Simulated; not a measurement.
Starting structure for the (100) surface of rock-salt TiN, Mg on all Ti sites of the second plane (bottom of the slab: a bare face, its two planes held).

```xyz
12
Lattice="3.0030 0.0000 0.0000 0.0000 3.0030 0.0000 0.0000 0.0000 26.5000" Properties=species:S:1:pos:R:3 pbc="T T T"
N      0.0000     0.0000     8.0554
Ti     1.5015     1.5015     8.0554
N      1.5015     1.5015    10.1788
Ti     0.0000     0.0000    10.1788
N      0.0000     0.0000    12.3023
Ti     1.5015     1.5015    12.3023
N      1.5015     1.5015    14.4257
Ti     0.0000     0.0000    14.4257
N      0.0000     0.0000    16.4352
Mg     1.5015     1.5015    16.4352
N      1.5015     1.5015    18.4446
Ti     0.0000     0.0000    18.4446
```

Calculation: PBE (plane waves to 420 eV, PAW).

Slab: 12 atoms, 10.4 Å thick at the start with caps and adatoms (thin: gaps and levels are the slab's own); k 12x12x1, smearing 0.1 eV, dipole-corrected; 4 atoms held, the rest relaxed; held to the start's symmetry, so lower structures may exist; no spin, no spin-orbit, no U. Held atoms (counted from 1): 1, 2, 3, 4.

**Question.** Which atoms move most when this structure relaxes, how far, and what energy is gained?

**Answer.** the energy falls by 0.44 eV. In PBE it lies 0.08 eV a 1x1 cell over the lowest computed structure of the same composition (Mg on all Ti sites of the top plane). Moves over a fifth of the largest (Å, atoms counted from 1):

```json
[
 {"atom": "N11", "Δx": "0.00", "Δy": "0.00", "Δz": "0.32"},
 {"atom": "N9", "Δx": "0.00", "Δy": "0.00", "Δz": "0.18"},
 {"atom": "Mg10", "Δx": "0.00", "Δy": "0.00", "Δz": "0.13"},
 {"atom": "Ti12", "Δx": "0.00", "Δy": "0.00", "Δz": "0.09"}
]
```

Path of the relaxation:

```json
[
 {"step": "1", "E − E_final (eV)": "0.437", "largest force component (eV/Å)": "2.708"},
 {"step": "2", "E − E_final (eV)": "0.105", "largest force component (eV/Å)": "0.970"},
 {"step": "3", "E − E_final (eV)": "0.016", "largest force component (eV/Å)": "0.358"},
 {"step": "4", "E − E_final (eV)": "0.006", "largest force component (eV/Å)": "0.342"},
 {"step": "5", "E − E_final (eV)": "0.000", "largest force component (eV/Å)": "0.063"},
 {"step": "6", "E − E_final (eV)": "0.000", "largest force component (eV/Å)": "0.006"}
]
```
